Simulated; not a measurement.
```xyz
12
Lattice="4.0642 0.0000 0.0000 0.0000 5.7418 0.0000 0.0000 0.0000 12.1812" Properties=species:S:1:pos:R:3 pbc="T T T"
Ga     0.0000    -0.0335     0.0720
As     2.0321     1.3711    -0.0223
Ga     2.0321     2.8374     1.9622
As     0.0000     4.2420     2.0565
Zn     0.0000    -0.0221     4.0165
Se     2.0321     1.4526     4.0738
Zn     2.0321     2.9255     6.0913
Se     0.0000     4.3544     6.1056
Zn     0.0000     0.0546     8.1241
Se     2.0321     1.4835     8.1098
Zn     2.0321     2.8488    10.1988
Se     0.0000     4.3235    10.1416
```

Level of theory: PBE (plane waves to 420 eV, PAW). No spin–orbit coupling; PBE gaps are too small against experiment. Its k-point mesh 8×6×3, Fermi–Dirac width 0.01 eV.

Problem. This cell holds two materials in layers. Name them, and give its gap.

Solution. A (110) superlattice of 2 layers of GaAs and 4 of ZnSe (both in the zinc blende type), in-plane lattice that of GaAs; the cell holds Ga2As2Zn4Se4; the substrate's cell, relaxed on its own mesh, departs from cubic by 0.1 %.
```
Item                                                                 Result
------------------------------------------------------------------  -------
PBE gap of the superlattice over the mesh and listed points off it  0.63 eV
```
